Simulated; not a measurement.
Hartree-Fock, Gaussian basis cc-pVTZ: tetrahydrofuran (C1CCOC1), 13 atoms. The geometry is a generated start, not checked to be a minimum at this level.

Input:
```yaml
crystal:
  periodic: [false, false, false]
  atoms:
    - { symbol: C, position_ang: [-1.04339, -0.10318, 0.15722] }
    - { symbol: C, position_ang: [-0.16158, 0.87903, -0.57029] }
    - { symbol: C, position_ang: [1.18848, 0.61067, 0.05838] }
    - { symbol: O, position_ang: [1.20971, -0.7789, 0.41469] }
    - { symbol: C, position_ang: [-0.12418, -1.29595, 0.30646] }
    - { symbol: H, position_ang: [-1.30419, 0.29407, 1.14535] }
    - { symbol: H, position_ang: [-1.96947, -0.34077, -0.37251] }
    - { symbol: H, position_ang: [-0.48177, 1.91906, -0.46778] }
    - { symbol: H, position_ang: [-0.13294, 0.63126, -1.638] }
    - { symbol: H, position_ang: [2.01905, 0.83126, -0.61792] }
    - { symbol: H, position_ang: [1.32089, 1.19272, 0.97667] }
    - { symbol: H, position_ang: [-0.35856, -1.9004, 1.18713] }
    - { symbol: H, position_ang: [-0.16204, -1.93888, -0.57941] }
basis:
  gaussian: { orbitals: cc-pVTZ }
hamiltonian:
  xc: hf
output:
  forces: true
```

The program reports correlated or occupied orbitals a spin: 20×20, virtual orbitals a spin: 242×242.

It runs on a single node (Arm Neoverse V2, 96 cores on 1 socket, no SMT, 1 L3 cache group; 94 cores' worth of CPU time may be used).

Times are wall-clock medians of two to five runs, from launch to exit, with nothing else on the machine. Processes are pinned to neighbouring cores unless said otherwise. The build: release build for Arm (Neoverse V2), one process with threads; another build can shift the numbers. Scratch files lie in a memory file system.

Measured so far:

```tsv
cores	layout	wall time
1	1 thread	7.8 s
4	4 threads	2.1 s
8	8 threads	1.2 s
```

Task: Still to be tried: 16 threads; 32 threads; 64 threads; 88 threads. Up to how many cores does parallel efficiency stay at 50 % or above, and where is the shortest time?

Result: Efficiency, counted from 1 core, stays above one half up to 16 cores and is 39 % at 32. The time no longer falls beyond 64 cores (0.53 s; the least measured is 0.53 s on 88, level within 8 % or the scatter of repeats).

```
cores      layout  wall time  speed-up over 1  efficiency  core-seconds
-----  ----------  ---------  ---------------  ----------  ------------
1        1 thread      7.8 s             1.0×       100 %           7.8
4       4 threads      2.1 s             3.6×        91 %           8.5
8       8 threads      1.2 s             6.3×        79 %           9.8
16     16 threads     0.81 s             9.5×        59 %            13
32     32 threads     0.62 s              13×        39 %            20
64     64 threads     0.53 s              15×        23 %            34
88     88 threads     0.53 s              15×        17 %            47
```
